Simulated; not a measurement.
Start from MgTe in the zinc blende structure (space group F-43m, No. 216; a = 6.509 Å). Axes: x, y, z lie along the cube axes.

All numbers come from an electronic-structure code, PBE, PAW, cutoff 420 eV, no spin-orbit coupling.

The change: tensor shear ε_xy = +0.57 % (engineering shear γ = 0.0114), atoms relaxed at fixed cell.

Estimate the effect on the stress.

The stress (xx, yy, zz, yz, xz, xy; compression positive) comes out as (-0.01, -0.01, -0.01, 0.00, 0.00, -0.20) GPa.

The cells carry an imposed strain or load. Stability against distortions was not tested.
